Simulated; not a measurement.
**PbSe, response to strain**

The reference is PbSe in the rock salt structure (space group Fm-3m, No. 225; a = 6.1780 Å). Axes: x, y, z lie along the cube axes.

Strains are applied to the cell and any free atomic positions relax; under biaxial strain the out-of-plane vector relaxes too.

Level of theory: r2SCAN (PAW, no spin-orbit coupling).

Notes on the quantities. in-plane stress: mean in-plane stress (compression positive); energy relative to the base: free energy F.

```json
[
 {"change": "base", "in-plane stress": "–", "out-of-plane strain": "–", "band gap": "0.67 eV", "energy relative to the base": "0 meV/atom"},
 {"change": "biaxial strain +0.50 %, plane normal [001], relaxed out of plane", "in-plane stress": "-0.7 GPa", "out-of-plane strain": "-0.11 %", "band gap": "0.69 eV", "energy relative to the base": "+0.6 meV/atom"},
 {"change": "biaxial strain +1.00 %, plane normal [001], relaxed out of plane", "in-plane stress": "-1.3 GPa", "out-of-plane strain": "-0.21 %", "band gap": "0.72 eV", "energy relative to the base": "+2.5 meV/atom"},
 {"change": "biaxial strain +1.50 %, plane normal [001], relaxed out of plane", "in-plane stress": "-1.9 GPa", "out-of-plane strain": "-0.31 %", "band gap": "0.74 eV", "energy relative to the base": "+5.4 meV/atom"},
 {"change": "biaxial strain +2.00 %, plane normal [001], relaxed out of plane", "in-plane stress": "-2.4 GPa", "out-of-plane strain": "-0.41 %", "band gap": "0.76 eV", "energy relative to the base": "+9.4 meV/atom"},
 {"change": "biaxial strain +2.50 %, plane normal [001], relaxed out of plane", "in-plane stress": "-2.9 GPa", "out-of-plane strain": "-0.52 %", "band gap": "0.77 eV", "energy relative to the base": "+14 meV/atom"},
 {"change": "biaxial strain +3.00 %, plane normal [001], relaxed out of plane", "in-plane stress": "-3.4 GPa", "out-of-plane strain": "-0.62 %", "band gap": "0.79 eV", "energy relative to the base": "+20 meV/atom"}
]
```

Spin-orbit coupling, missing from the scalar runs, can matter with Pb. Whether these cells are dynamically stable was not tested.
